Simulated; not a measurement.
The density of states at the Fermi level in a series of structures.

Cell A: W (bcc, Im-3m), 1 atom in the cell; spin state with PBE: run without spin, k-point mesh 26×26×26 on the run's own vectors.
```
CELL_PARAMETERS angstrom
     -1.59185     1.59185     1.59185
      1.59185    -1.59185     1.59185
      1.59185     1.59185    -1.59185
ATOMIC_POSITIONS crystal
  W  0.00000 0.00000 0.00000
```

Cell B: Mo (bcc, Im-3m), 1 atom in the cell; spin state with PBE: run without spin, k-point mesh 26×26×26 on the run's own vectors.
```yaml
crystal:
  lattice:
    - [-1.58059, 1.58059, 1.58059]
    - [1.58059, -1.58059, 1.58059]
    - [1.58059, 1.58059, -1.58059]
  atoms:
    - { symbol: Mo, position: [0.00000, 0.00000, 0.00000] }
```

Cell C: TaN (rock salt, Fm-3m), 2 atoms in the cell, k-point mesh 14×14×14 on the run's own vectors.
```
TaN
1.0
    0.00000     2.20862     2.20862
    2.20862     0.00000     2.20862
    2.20862     2.20862     0.00000
Ta N
1 1
Cartesian
  2.20862   2.20862   2.20862
  0.00000   0.00000   0.00000
```

Computed with an electronic-structure code (plane waves, PAW), the program's default PAW set, cutoff 500 eV. The structures are at rest with PBE; other levels are single points on them. Neutral cells; Fermi-Dirac smearing of at most 0.10 eV in the solids, energies taken to zero width. The lattices are those relaxed with PBE, so at other levels the solids can be strained. The runs are scalar-relativistic, without spin-orbit coupling. The d electrons get no Hubbard U. A dispersion term ran beside these levels; it doesn't touch the electrons. Both spins, broadened by a Gaussian of 0.2 eV on the run's mesh.

Problem. What does r2SCAN give for the density of states at the Fermi level of each cell (states/eV per atom)?

Solution. 
```json
[
 {"system": "A", "r2SCAN": "0.41"},
 {"system": "B", "r2SCAN": "0.57"},
 {"system": "C", "r2SCAN": "0.42"}
]
```

With r2SCAN the value is highest for B; A and C are too close to rank at this broadening.

The program is a code for electronic structure.
